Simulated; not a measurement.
Start of a relaxation of Hf-slab on WS2 (a run towards one local minimum of the spacing) (WS2 trigonal-prismatic (1H); facing atoms over hollows or bridges; layers strained to one cell):

```xyz
7
Lattice="3.1594 0.0000 0.0000 -1.5797 2.7361 0.0000 0.0000 0.0000 31.5400" Properties=species:S:1:pos:R:3 pbc="T T T"
S      1.5797     0.9120     9.0000
W      0.0000     1.8241    10.5700
S      1.5797     0.9120    12.1400
Hf     0.0000     1.8241    15.0400
Hf     1.5797     0.9120    17.5400
Hf     0.0000     1.8241    20.0400
Hf     1.5797     0.9120    22.5400
```

The numbers are results of PBE+D3(BJ) (plane waves to 420 eV, PAW), not measurements. Scalar-relativistic, without spin–orbit coupling. Its k-point mesh 15×15×1, Fermi–Dirac width 0.05 eV. A dipole correction is on.

Held fixed: the whole cell; x and y of atoms 6, 7 are held; free forces relaxed under 0.012 eV/Å.

Q: What does it relax into, and how much energy is released?

A: The energy falls by 0.845 eV, and the end has space group P3m1, which the start had and the run cannot lower; the largest move of an atom within the cell is 0.646 Å (S3).

```xyz
7
Lattice="3.1594 0.0000 0.0000 -1.5797 2.7361 0.0000 0.0000 0.0000 31.5400" Properties=species:S:1:pos:R:3 pbc="T T T"
S      1.5797     0.9120     9.5380
W      0.0000     1.8241    11.0968
S      1.5797     0.9120    12.7861
Hf     0.0000     1.8241    14.5999
Hf     1.5797     0.9120    17.0856
Hf     0.0000     1.8241    19.6942
Hf     1.5797     0.9120    22.0693
```
